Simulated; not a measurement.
Consider TiN in the rock salt structure (space group Fm-3m, No. 225; a = 4.247 Å; relaxed with 0.1 eV smearing).

(Cell as relaxed with PBE.)

Levels (PAW, earlier PAW set): PBE (420 eV, spin-orbit coupling left out); r2SCAN (500 eV, scalar-relativistic without spin-orbit coupling).

Each level relaxes its own structure.

| base | PBE | r2SCAN |
|---|---|---|
| volume per atom | 9.58 Å³ | 9.49 Å³ |
| lattice parameter a | 424.7 pm | 423.4 pm |
| band gap | zero | zero |

One thing is altered: the cell is scaled by 0.9574 in all directions; the atoms relax in the strained cell.

| quantity | PBE | r2SCAN |
|---|---|---|
| energy relative to the base (free energy F) | +155 meV/atom | +164 meV/atom |
| pressure | 47.6 GPa | 50.6 GPa |

PBE's energy relative to the base lies 8.5 meV/atom below r2SCAN's; PBE's pressure lies 3.0 GPa below r2SCAN's. Neither level is exact; r2SCAN is the comparison here, not a measurement.

No phonon test of stability was made. The final runs are not spin-polarised. An odd electron count without spin: TiN.
